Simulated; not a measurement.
KI under a change: biaxial strain −0.42 %, plane normal [111], relaxed out of plane

The reference is KI in the rock salt structure (space group Fm-3m, No. 225; a = 7.1824 Å). Axes: x, y, z lie along the cube axes.

The change: biaxial strain −0.42 %, plane normal [111], relaxed out of plane (Cartesian); in-plane vectors clamped, the third vector and the atoms free.

Level of theory: PBE (plane waves to 420 eV, PAW, spin-orbit coupling left out). Settings: 8×8×8 k-points, 0.05 eV Fermi–Dirac smearing.

The volume per atom falls by 0.190 Å³ (46.32 Å³ → 46.12 Å³) and the shortest interatomic distance falls by 0.5 pm to 358.6 pm. The energy stays essentially unchanged and the pressure (mean of the normal stresses, compression positive) stays essentially unchanged (0.00 GPa against 0.04 GPa). The band gap is still 3.86 eV and the gap character remains direct at Γ. The electron mass remains 0.34 mₑ (at Γ) and the valence-band top at Γ (three highest levels, from the VBM) becomes 0.00, 0.00, -0.02 eV (base: 0.00, 0.00, 0.00 eV). The valley order (the lowest conduction-band minima on the path, energy above the VBM, named in the base's zone) becomes Γ 3.86 eV; X along [010] 5.00 eV (base: Γ 3.86 eV; X along ⟨100⟩ 5.02 eV) and the out-of-plane strain comes out as +0.43 %.

Final structure (turned so that z lies along the plane normal):

```yaml
crystal:
  lattice:
    - [5.05741, 0.00000, 0.00000]
    - [2.52871, 4.37985, 0.00000]
    - [2.52871, -1.45995, 4.16465]
  atoms:
    - { symbol: K, position: [0.00000, 0.00000, 0.00000] }
    - { symbol: I, position: [0.00000, 0.50000, 0.50000] }
```

With I present, leaving out spin-orbit coupling can change the band edges. Masses are band curvatures over ±0.01 Å⁻¹ around the edge. Whether these cells are dynamically stable was not tested. k-point labels follow each cell's own Brillouin zone.

The program is a quantum-chemistry and plane-wave code.
